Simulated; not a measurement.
Functionals compared on the (11-20) surface of rhombohedral GeTe in its 1x1 cell (cut with top plane Ge + Te, bottom plane Ge + Te), outermost plane spacing 2.11 Å in the ideal cut, in the program (plane waves, PAW). The structure was relaxed with PBE; the other rows are single points on it, each with its references at the same level. Cutoff 420 eV (500 eV for r2SCAN). HSE06 used the coarser mesh 4x3x1.

Model: 12-atom slab, Ge6Te6, 10.6 Å thick at the start, 6x4x1 mesh, Fermi-Dirac 0.025 eV, dipole correction, all atoms relaxed; held to the start's symmetry, so lower structures may exist; no spin, no spin-orbit, no U. These notes are the PBE run's.

A dash marks a value that is undefined for that row or was read on another mesh.

```json
[
 {"functional": "PBE", "surface energy (J/m²)": "0.23", "gap of the slab on its k-mesh (eV)": "0.75", "highest filled level below the top vacuum level (eV)": "4.77", "rough cost of the single point": "–"},
 {"functional": "LDA", "surface energy (J/m²)": "0.45", "gap of the slab on its k-mesh (eV)": "0.72", "highest filled level below the top vacuum level (eV)": "5.04", "rough cost of the single point": "about 100 core-seconds (a rough figure)"},
 {"functional": "PBEsol", "surface energy (J/m²)": "0.37", "gap of the slab on its k-mesh (eV)": "0.72", "highest filled level below the top vacuum level (eV)": "4.83", "rough cost of the single point": "very roughly 110 core-seconds"},
 {"functional": "RPBE", "surface energy (J/m²)": "0.10", "gap of the slab on its k-mesh (eV)": "0.77", "highest filled level below the top vacuum level (eV)": "4.67", "rough cost of the single point": "around 120 core-seconds (rough)"},
 {"functional": "r2SCAN", "surface energy (J/m²)": "0.27", "gap of the slab on its k-mesh (eV)": "0.87", "highest filled level below the top vacuum level (eV)": "4.92", "rough cost of the single point": "roughly 4 core-minutes"},
 {"functional": "HSE06", "surface energy (J/m²)": "0.28", "gap of the slab on its k-mesh (eV)": "–", "highest filled level below the top vacuum level (eV)": "–", "rough cost of the single point": "very roughly 50 core-minutes"}
]
```

The program is a quantum-chemistry and plane-wave code.
